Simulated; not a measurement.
## Band edges of zincblende CdS (F-43m) under biaxial stress in the (001) plane

Cell and atoms are relaxed with PBEsol to each stress (compression positive); bands and masses by PBEsol with spin-orbit coupling, rigid bands (plane waves, PAW). Strains are changes of length against the unloaded cell.

```xyz
2
Lattice="0.0000 2.9122 2.9122 2.9122 0.0000 2.9122 2.9122 2.9122 0.0000" Properties=species:S:1:pos:R:3 pbc="T T T"
Cd     0.0000     0.0000     0.0000
S      1.4561     1.4561     1.4561
```

```tsv
stress (GPa)	strain [001] (%)	strain [100] (%)	gap (eV)	mₑ* [001]	mₑ* [100]	mₕ* [001]	mₕ* [100]
-2.00	-7.41	4.73	0.769	0.110	0.127	0.25	0.84
-1.00	-3.32	2.20	0.886	0.119	0.128	0.42	0.81
0	0	0	0.997	0.127	0.127	0.93	0.93
1.00	2.83	-1.96	0.967	0.134	0.125	0.85	0.68
2.00	5.29	-3.73	0.930	0.139	0.123	0.78	0.60
```

[001] is the normal of the loaded plane; [010] strains as [100]. Masses are conductivity masses at 300 K in electron masses.

Q: From the two loads next to zero, find the biaxial modulus and the ratio of out-of-plane to in-plane strain.

A: Between -1.00 and 1.00 GPa the strain along [100] changes by -4.16 % and that along [001] by 6.15 %. The modulus is 2.00/0.0416 = 48 GPa and the ratio of the strains 1.48 (PBEsol, atoms relaxed). For a cubic (001) plane the ratio is 2C₁₂/C₁₁ and the modulus C₁₁ + C₁₂ − 2C₁₂²/C₁₁, which gives C₁₁ ≈ 74 GPa and C₁₂ ≈ 55 GPa.

Q: Is the response still linear at the largest tension?

A: The modulus predicts 4.16 % at -2.00 GPa; the table has 4.73 %, so the crystal is softer there.

Q: How fast does the gap move on either side of zero load?

A: Under tension, (0.886 − 0.997) eV over -1.00 GPa = 111 meV/GPa, or about -5.0 eV per unit strain; under compression, (0.930 − 0.997) eV over 2.00 GPa = -33 meV/GPa, or about 1.8 eV per unit strain. The two slopes part by 144 meV/GPa; gaps are resolved to about 0.01 eV, which allows 15 meV/GPa, so they differ, even in sign: the gap has a turning point near zero load.

Q: Take the carrier density and the relaxation time as fixed, so that ρ ∝ m*. What gauge factor (Δρ/ρ)/ε follows for current along [100] at the loads next to zero?

A: holes at -1.00 GPa: (0.81/0.93 − 1)/0.0220 ≈ -5.9; holes at 1.00 GPa: (0.68/0.93 − 1)/-0.0196 ≈ 14. These are means over a finite load; the small-strain gauge factor differs, most where the load has already emptied the upper valleys or bands. Carriers and loads whose mass moves by under 12 % aren't resolved and aren't listed. The change of shape, which adds a term of order 1 to 2, and that of the scattering between valleys or bands are left out.

Masses are those of dilute carriers in rigid bands with one relaxation time, without polarons. Third decimals of gaps are kept for the arithmetic. Every relaxation keeps the zincblende phase (space group I-4m2 under this load), so a transition, a distortion that breaks the symmetry or fracture can't show.

CdS (F-43m) is not the form stable at room temperature and pressure; it is a metastable, high-pressure, high- or low-temperature or hypothetical form.
